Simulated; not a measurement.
A stack in vacuum: hBN (√31×√31) on MoTe2 (4×4), twisted by 8.9° (MoTe2 trigonal-prismatic (1H); layers strained to one cell).

Computed with PBE+D3(BJ) (plane waves to 420 eV, PAW). Scalar-relativistic, without spin–orbit coupling; the runs are not spin-polarised; with elements this heavy it can move edges by tenths of an eV. Its k-point mesh 3×3×1, Fermi–Dirac width 0.01 eV. A dipole correction is on.

Task: Predict its spacing, binding, gap and band alignment.

Result: The gap between facing atomic planes comes out as 3.58 Å, the step of the vacuum level across the stack (top less bottom) is -0.22 eV and the in-plane strain of hBN against the same sheet relaxed alone comes out as +0.3 %. The interaction energy of the frozen layers is -19.4 meV/Å². The interaction energy without the D3 term at this geometry is +3.6 meV/Å², the PBE gap over the mesh and listed points off it is 1.19 eV and the valence and conduction edges under the vacuum level of the lower face comes out as 4.83 and 3.64 eV. The valence and conduction offsets, upper less lower, from the shift of the potential inside the sheets is -1.25 and +2.21 eV and the pair of offsets from the separate layers' vacuum levels comes out as -0.99 and +2.47 eV. The alignment is type I (straddling).
